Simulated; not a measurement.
Base system: SiO2 (space group P4_2/nmc, No. 137; a = 2.8362 Å, c = 9.6906 Å).

(Cell as relaxed with PBE. It consists of separate sheets of corner-sharing SiO4 tetrahedra, stacked along c. No dispersion correction is used.)

Levels (PAW): PBE (420 eV, scalar-relativistic without spin-orbit coupling); PBEsol (420 eV, no SOC).

Each level relaxes its own structure.

| quantity | PBE | PBEsol |
|---|---|---|
| volume per atom | 12.99 Å³ | … |
| lattice parameter a | 2.836 Å | … |
| lattice parameter c | 9.691 Å | … |
| band gap | 5.04 eV | … |
| gap character | indirect, M–Γ (48 % along) → Γ | … |
| electron mass (principal values) | 0.43, 0.43, 0.76 mₑ | … |

### Question
Given the PBE results, estimate those of PBEsol.

### Answer

- volume per atom, PBEsol: 11.41 Å³
- lattice parameter a, PBEsol: 2.821 Å
- lattice parameter c, PBEsol: 8.603 Å
- band gap, PBEsol: 5.03 eV
- gap character, PBEsol: indirect, M–Γ (48 % along) → Γ
- electron mass (principal values), PBEsol: 0.41, 0.41, 0.68 mₑ

PBE's volume per atom lies 1.58 Å³ above PBEsol's (13.9 %); PBE's lattice parameter a lies 0.015 Å above PBEsol's (0.5 %); PBE's lattice parameter c lies 1.087 Å above PBEsol's (12.6 %); the two agree on the band gap and gap character. The differences in c and volume come mostly from the spacing between the sheets, which neither functional describes reliably without a dispersion correction. Neither level is exact; PBEsol is the comparison here, not a measurement.

Masses are band curvatures over ±0.01 Å⁻¹ around the edge. One number stands for values within 4 % of each other. Each relaxation kept the symmetry of its starting cell; stability was not tested. SiO2 in this structure type is a model phase that may not exist.
